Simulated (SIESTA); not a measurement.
## Converging the SCF threshold: ZnS (P3m1, 4 atoms in the cell)

```
CELL_PARAMETERS angstrom
      1.90045    -3.29168     0.00000
      1.90045     3.29168     0.00000
      0.00000     0.00000     6.22870
ATOMIC_POSITIONS crystal
  Zn 0.66667 0.33333 0.50803
  Zn 0.33333 0.66667 0.00000
  S  0.66667 0.33333 0.87500
  S  0.33333 0.66667 0.37500
```

Method of the run: GGA PBEsol, numerical atomic orbitals DZP, PseudoDojo PBEsol standard norm-conserving potentials (rewritten from UPF to PSML) (SIESTA).

Base settings: XC.functional = GGA; XC.authors = PBEsol; potentials = PseudoDojo PBEsol standard; PAO.BasisSize = DZP; PAO.EnergyShift = 0.01 Ry; MeshCutoff = 300 Ry; kgrid.MonkhorstPack = 7 7 3; OccupationFunction = FD; ElectronicTemperature = 0.02 eV; MaxSCFIterations = 150.

In this ladder: SCF.DM.Tolerance = default; SCF.DM.Converge = false; SCF.H.Converge = false; SCF.FreeE.Converge = true.

The mesh stays at the base's, so the ladder's end is converged at best in this setting alone.

Only quantities that move along the ladder and can be compared are tabulated.

The starting cell has typed, rounded lattice constants, without a prior relaxation at this level. Its lattice was rescaled by up to half a per cent. One atom was moved a little off its site on purpose. Values carry the incompleteness of an atom-centred basis.

```csv
SCF.FreeE.Tolerance,free energy less the last step's (meV/atom),pressure (GPa),largest difference of a force vector from the last step's (eV/Å),gap on the mesh (eV)
1.0E-01 eV,2.45,-3.47,0.010,2.597
1.0E-02 eV,0.42,-2.51,0.002,2.569
1.0E-03 eV,0.24,-2.70,0.001,2.558
1.0E-04 eV,0.00,-2.58,0.000,2.556
1.0E-05 eV,0.00,-2.58,0.000,2.556
1.0E-06 eV,0.00,-2.58,0.000,2.556
1.0E-07 eV,0.00,-2.58,0.000,2.556
1.0E-08 eV,0.00,-2.58,0.000,2.556
1.0E-10 eV,0.00,-2.58,0.000,2.556
1.0E-12 eV,0.00,-2.58,0.000,2.556
```

Coarsest SCF.FreeE.Tolerance that holds the forces within 0.005 eV/Å of the last step, with all finer ones: 1.0E-02 eV; the step before is off by 0.010 eV/Å.

Coarsest SCF.FreeE.Tolerance that holds the pressure within 0.05 GPa of the last step, with all finer ones: 1.0E-04 eV; the step before is off by 0.12 GPa.

Coarsest SCF.FreeE.Tolerance that holds the free energy within 0.5 meV/atom of the last step, with all finer ones: 1.0E-02 eV; the step before is off by 2.4 meV/atom.
